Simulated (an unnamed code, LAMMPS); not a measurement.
Σ85 (001) twist, annealed from start 1, in Si (diamond structure). Cell 35.66 × 35.66 × 30.23 Å, Si1848, 1848 atoms. Prepared with modified Tersoff potential of Kumagai et al. (Si.tersoff.mod) (LAMMPS): 40 ps at 1250 K, cooling over 40 ps and minimisation with the cell free along the normal, at the potential's lattice parameter; then scaled to the PBE one. 

Basis: localised support functions (accuracy medium) on a full density matrix. k-points: zone centre alone; occupations: Fermi-Dirac, 0.020 eV; spin polarisation not allowed. Scalar-relativistic, no spin-orbit coupling.

Geometry partly relaxed: the largest remaining force component is 0.356 eV/Å.

Question: Give the energy, gap and bonding at the level PBE, support functions at accuracy medium on the grid of 420 eV (unnamed code).

Answer: 
- energy over the perfect crystal(s), per atom = 0.117 eV/atom
- boundary energy (mean of two; the reference samples k-space alike but not identically) = 1.37 J/m²
- electronic character of the cell = no gap resolved at this smearing
- coordination (neighbours within 2.820 Å) = 0.1 % 2-fold, 1.1 % 3-fold, 95.7 % 4-fold, 3.1 % 5-fold, 0.1 % 6-fold
- Si-Si bonds, mean ± spread = 2.387 ± 0.056 Å
- bond angles, mean ± spread = 109.1° ± 9.4°
- pressure = -0.80 GPa
